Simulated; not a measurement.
Amorphous Si$_{24}$O$_{48}$H$_{2}$, 74 atoms at 2.02 g/cm³, one PBE-relaxed geometry, zone centre. Methods: PBE, scalar-relativistic without spin-orbit coupling; r2SCAN, scalar-relativistic without spin-orbit coupling. Plane waves to 420 eV (r2SCAN 500 eV). The usual formal charges leave 2 electrons over, so the level spacing at the Fermi energy parts defect or band states and needn't be the band gap. At PBE the levels at both edges of the gap are localised (band-tail or defect states), and the nearest spread-out levels lie 5.9 eV apart at the zone centre. The spacing at the Fermi energy changes strongly with the k-mesh, so it is a value of this cell and mesh. The higher rungs were started with moments on some atoms, which died out.

A CHGNet melt-quench gave the starting glass, which DFT then relaxed. O atoms were pushed apart under 1.9 Å during the dynamics, to hinder bonds among them. The hot cell started wider than the set density and was brought back towards it in steps. It is the lowest in DFT energy of 2 quenches. It is a model cell: composition and starting density were chosen by hand, and all elements were melted together. No dispersion term was used. Its density started from a set value of 2.02 and ended at 2.02 g/cm³. The simulated quench (nominally 390 K/ps over its main leg) is rapid and tends to freeze in more defects than a deposited or slowly cooled glass has. One small periodic cell is one sample of the glass; other quenches scatter about these values. The volume was held where the preparation left it, at a PBE pressure of -1.7 GPa (tension). Stress components on the final sampling reach 2.7 GPa. On a 2×2×2 Γ-centred mesh force components of up to 0.35 eV/Å stay, since the relaxation ran on the zone centre alone.

The relaxation ran on the zone centre alone. At PBE the level spacing at the Fermi energy is 0.16 eV on a 2×2×2 Γ-centred mesh, and the spacing at the zone centre alone 0.39 eV.

What zone-centre spacing does r2SCAN give, roughly?

0.49 eV (+0.10 eV against PBE).

The highest filled and the lowest empty state spread over these numbers of atoms (participation numbers): PBE: 2.7 and 5.1; r2SCAN: 2.4 and 4.9.
